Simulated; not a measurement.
Starting structure for the (111) surface of rock-salt AgCl in its 1x1 cell (cut with top plane Cl, bottom plane Cl), relaxed from an ideal cut (the real face may reconstruct), outermost plane spacing 1.62 Å in the ideal cut (one of several cuts of this face), with 1 Cl a cell over the bulk's ratio.

```
CELL_PARAMETERS angstrom
      3.96687     0.00000     0.00000
     -1.98343     3.43541     0.00000
      0.00000     0.00000    29.00000
ATOMIC_POSITIONS crystal
  Cl 0.66667 0.33333 0.27663
  Ag 0.33333 0.66667 0.33247
  Cl 0.00000 0.00000 0.38831
  Ag 0.66667 0.33333 0.44416
  Cl 0.33333 0.66667 0.50000
  Ag 0.00000 0.00000 0.55584
  Cl 0.66667 0.33333 0.61169
  Ag 0.33333 0.66667 0.66753
  Cl 0.00000 0.00000 0.72337
```

Method: PBE (plane waves to 420 eV, PAW).

Slab: 9 atoms, Ag4Cl5, 13.0 Å thick at the start; k 7x7x1, smearing 0.025 eV, dipole-corrected; all atoms relaxed; held to the start's symmetry, so lower structures may exist; spin-polarised from one start with parallel moments (other orders not tried), no spin-orbit, no U.

### Question
Which atoms move most when this structure relaxes, how far, and what energy is gained?

### Answer
the energy falls by 0.61 eV. Moves over a fifth of the largest (Å, atoms counted from 1):

```json
[
 {"atom": "Cl1", "Δx": "0.00", "Δy": "0.00", "Δz": "0.38"},
 {"atom": "Cl9", "Δx": "0.00", "Δy": "0.00", "Δz": "-0.38"},
 {"atom": "Ag2", "Δx": "0.00", "Δy": "0.00", "Δz": "-0.17"},
 {"atom": "Ag8", "Δx": "0.00", "Δy": "0.00", "Δz": "0.17"},
 {"atom": "Cl3", "Δx": "0.00", "Δy": "0.00", "Δz": "0.15"},
 {"atom": "Cl7", "Δx": "0.00", "Δy": "0.00", "Δz": "-0.15"}
]
```

Path of the relaxation:

```json
[
 {"step": "1", "E − E_final (eV)": "0.610"},
 {"step": "2", "E − E_final (eV)": "0.170"},
 {"step": "3", "E − E_final (eV)": "0.005"},
 {"step": "4", "E − E_final (eV)": "0.000"},
 {"step": "5", "E − E_final (eV)": "0.000"}
]
```
